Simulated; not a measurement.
We consider rutile IrO2, described by r²SCAN+rVV10 (PAW).

Numerical settings: plane-wave cutoff 560 eV, 12×12×18 k mesh (along the axes of the cell as run), Fermi–Dirac smearing 0.05 eV, no spin polarisation, scalar-relativistic PAW data made under PBE.

The volume scan:

```csv
V (Å³/atom),E − E_lowest (meV/atom),P (GPa)
10.111,16.97,13.41
10.322,4.08,6.33
10.533,0.00,0.00
10.743,3.79,-5.66
10.954,14.61,-10.70
```

Task: Estimate the bulk modulus from the pressures at 10.322 and 10.743 Å³/atom, and compare it with a fit to all energies.

Result: B = −V dP/dV. Between V = 10.322 and 10.743 Å³/atom, dP/dV = (-5.66 − (6.33))/(10.743 − 10.322) = -28.5 GPa per Å³/atom; at the midpoint 10.532 Å³/atom this gives B ≈ 300 GPa. The third-order Birch–Murnaghan fit gives V0 = 10.532 Å³/atom, B0 = 299 GPa, B′ = 4.6, which lies within 1 % of that estimate.

Shape and atoms are relaxed at each volume.

Note: the bulk modulus comes from volumes at which shape and atoms were relaxed.

Spin–orbit coupling is not included.

The computed numbers hold no vibrational or temperature effects.

Computing time: about 30 core-minutes (a rough figure).

The program is a first-principles code.
